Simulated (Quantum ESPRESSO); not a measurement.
Quantum ESPRESSO 7.5, DFT, PBE, plane waves, PseudoDojo 0.5 standard norm-conserving PBE (local tails restored to the Coulomb form): WSe2 sheet, 1x1, atoms displaced, 3 atoms. Basis and mesh were picked for this test and aren't claimed converged.

```
Item                                                     Result
----------------------------  ---------------------------------
cell                          3.28, 3.28, 17.34 Å; 90, 90, 120°
distance to the nearest atom                     2.49 to 2.53 Å
task                                                        scf
k mesh                                                    5×5×1
ecutwfc                                                   86 Ry
ecutrho                                                  344 Ry
occupations                                               fixed
conv_thr                                               3e-09 Ry
tprnfor                                                    true
tstress                                                   false
k-point pools (-nk)                                           8
mixing_mode                                     plain (default)
mixing_beta                                       0.7 (default)
mixing_ndim                                         8 (default)
k-points computed                                            13
bands                                                        23
electrons                                                    46
G-vectors of the density                                 117625
FFT grid                                              40×40×200
```

Settings of this run: diago_david_ndim = 2, diagonalization = rmm-davidson, diago_rmm_ndim = 2, diago_rmm_conv = false, diago_full_acc = false, diago_cg_maxiter = 20; 8 ranks.

```
SCF iteration  band solver's avg # of iterations (first pass)  estimated scf accuracy (Ry)
-------------  ----------------------------------------------  ---------------------------
1                                                         2.0                   0.07821416
2                                                         5.2                   0.17933083
3                                                         2.8                   0.00483095
4                                                         3.1                   0.01532835
5                                                         8.2                   0.06596378
6                                                         2.8                   0.10412301
7                                                         2.8                   0.11652634
8                                                         3.0                   0.03218989
9                                                         3.5                   0.21473440
10                                                        8.9                   0.70775450
11                                                        2.5                   0.70006824
12                                                        2.8                   0.76506015
13                                                        2.7                   0.79085293
14                                                        3.1                   0.42500125
…                                                           …                            …
51                                                        3.1                   0.01378252
52                                                        2.9                   0.01442421
53                                                        3.1                   0.01929755
54                                                        3.5                   0.06654215
55                                                       11.5                   0.15112399
56                                                        3.5                   0.09725942
57                                                        2.9                   0.08455931
58                                                        3.2                   0.06456436
…                                                           …                            …
93                                                        2.9                   0.00000112
94                                                        3.1                   0.00000338
95                                                        5.9                   0.00000222
96                                                        3.0                   0.00000037
97                                                        2.8                   0.00000003
98                                                        2.8                      8.1E-09
99                                                        2.9                   0.00000006
100                                                       8.5                   0.00000048
```

It was not converged after the 100 iterations allowed.

Q: Which change of settings makes this cycle converge?

A: This is not unique; one that fits is diago_rmm_ndim = 4 (default) (27 SCF iterations), all else kept. The other changes of this size gave: diago_rmm_ndim = 6 (42). With more settings changed, the fewest of all runs of this system: diagonalization = paro, diago_rmm_ndim = 4 (default) (10). Counts are of single runs.
